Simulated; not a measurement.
**O on the 1x1 (100) surface of rock-salt TiC (cut with top plane C + Ti), one in a 2x2 cell, started at the site 'bridge C-Ti (span 2.2 Å)'**

These are r2SCAN, at the PBE geometry (plane waves to 500 eV, PAW) values and carry that method's errors.

Set-up: 33 atoms, 6.6 Å thick at the start under the adsorbate (thin: gaps and levels are the slab's own); mesh 5x5x1; 0.1 eV smearing; dipole correction on; single point; on the structure that PBE left under its start's symmetry; no spin, no spin-orbit, no U, no dispersion correction. At the end it is bonded to C + 3 Ti. In PBE it is, or lies within 0.03 eV of, the lowest of the starts that converged; the order may differ at this level.

```yaml
adsorption energy against ½ O2(g) at the same level: -2.22 eV
work_function_of_the_top_face: 4.76 eV
change_of_the_work_function: 0.25 eV
change_of_the_step_from_the_bottom_to_the_top_vacuum_level_against_the_clean_slab: 0.24 eV
height of the binding atom over the mean of the host atoms within 0.3 Å of the top one: 1.258 Å
nearest_host_atoms_of_the_binding_atom: C at 1.35 Å, Ti at 2.06 Å, Ti at 2.63 Å
note: the adsorbate left its starting site by 0.5 Å
cost: roughly 5 core-minutes
```

A negative adsorption energy means that the adsorbate is more stable on the surface than in its reference.
